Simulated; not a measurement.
A 107-atom cell of O vacancy in anatase TiO2, charge +2, off equilibrium (a step of a relaxation). These are PBE, PAW (plane waves to 420 eV) values and carry that method's errors. 2×2×2 shifted k-points, no spin polarisation. The relaxation began from host sites, with small random moves.

```
107
Lattice="11.396 0.000 0.000 0.000 11.396 0.000 0.000 0.000 9.701" Properties=species:S:1:pos:R:3 pbc="T T T"
Ti     0.015     0.005    -0.258
Ti    -0.009     2.134     2.526
Ti     2.004    -0.001     7.225
Ti     1.917     1.883     4.865
O     -0.001    -0.007     7.598
O      0.018     1.694     0.636
O     -0.001     1.968     4.476
O      1.922    -0.002     5.265
O      1.915     0.007     9.222
O      1.853     1.766     2.845
O      1.926     1.894     6.843
Ti     0.004     3.823    -0.056
Ti    -0.005     5.695     2.506
Ti     1.929     3.799     7.261
Ti     1.928     5.676     4.870
O     -0.005     3.842     2.011
O      0.000     3.762     7.709
O      0.005     5.701     0.407
O     -0.003     5.696     4.457
O      1.921     3.799     5.277
O      1.869     3.740     9.299
O      1.882     5.692     2.859
O      1.885     5.699     6.871
Ti     0.003     7.564    -0.061
Ti    -0.009     9.263     2.538
Ti     1.933     7.600     7.271
Ti     1.930     9.470     4.859
O     -0.001     7.558     2.025
O     -0.004     7.634     7.710
O      0.013     9.707     0.634
O     -0.010     9.421     4.475
O      1.923     7.597     5.273
O      1.869     7.657     9.292
O      1.852     9.638     2.861
O      1.935     9.496     6.846
Ti     3.837     0.005    -0.002
Ti     3.786     1.885     2.413
Ti     5.691    -0.002     7.239
Ti     5.678     1.918     4.847
O      3.828     0.002     1.998
O      3.823    -0.002     7.675
O      3.795     1.894     0.420
O      3.794     1.923     4.408
O      5.698    -0.001     5.250
O      5.692     0.005     9.259
O      5.700     1.907     2.834
O      5.687     1.906     6.840
Ti     3.804     3.799     0.013
Ti     3.799     5.692     2.425
Ti     5.688     3.801     7.274
Ti     5.694     5.700     4.855
O      3.762     3.791     2.009
O      3.789     3.811     7.712
O      3.773     5.704     0.425
O      3.801     5.692     4.422
O      5.692     3.803     5.276
O      5.692     3.799     9.295
O      5.697     5.699     2.828
O      5.694     5.698     6.855
Ti     3.812     7.600     0.013
Ti     3.806     9.509     2.413
Ti     5.692     7.590     7.273
Ti     5.686     9.489     4.852
O      3.757     7.612     2.013
O      3.796     7.585     7.715
O      3.798     9.505     0.419
O      3.796     9.474     4.413
O      5.695     7.594     5.276
O      5.696     7.598     9.297
O      5.694     9.498     2.832
O      5.693     9.491     6.842
Ti     7.574     0.005    -0.007
Ti     7.562     1.899     2.410
Ti     9.397    -0.003     7.226
Ti     9.461     1.917     4.873
O      7.564     0.002     1.992
O      7.570     0.000     7.678
O      7.583     1.895     0.416
O      7.611     1.926     4.410
O      9.476    -0.005     5.272
O      9.482     0.011     9.230
O      9.548     1.769     2.833
O      9.467     1.899     6.839
Ti     7.577     3.799     0.004
Ti     7.582     5.697     2.425
Ti     9.472     3.805     7.276
Ti     9.470     5.701     4.866
O      7.629     3.791     2.008
O      7.601     3.812     7.716
O      7.617     5.696     0.419
O      7.593     5.694     4.424
O      9.485     3.807     5.280
O      9.529     3.738     9.296
O      9.509     5.699     2.858
O      9.508     5.696     6.879
Ti     7.578     7.592     0.009
Ti     7.570     9.513     2.402
Ti     9.465     7.587     7.277
Ti     9.451     9.489     4.874
O      7.628     7.605     2.005
O      7.600     7.582     7.716
O      7.587     9.506     0.412
O      7.599     9.470     4.404
O      9.473     7.589     5.283
O      9.526     7.654     9.298
O      9.535     9.633     2.838
O      9.456     9.496     6.846
```

Problem. Which atoms (counted from 1) feel the largest forces, and how much energy is released from this step to the end of the relaxation?

Solution. 
```json
[
 {"atom": "Ti25", "Fx": "-0.16", "Fy": "0.36", "Fz": "-0.64", "size (eV/Å)": "0.75"},
 {"atom": "Ti3", "Fx": "-0.68", "Fy": "-0.08", "Fz": "0.29", "size (eV/Å)": "0.74"},
 {"atom": "Ti2", "Fx": "-0.21", "Fy": "-0.32", "Fz": "-0.51", "size (eV/Å)": "0.64"}
]
```
From this step to the end, relaxation lowers the energy by 0.27 eV.
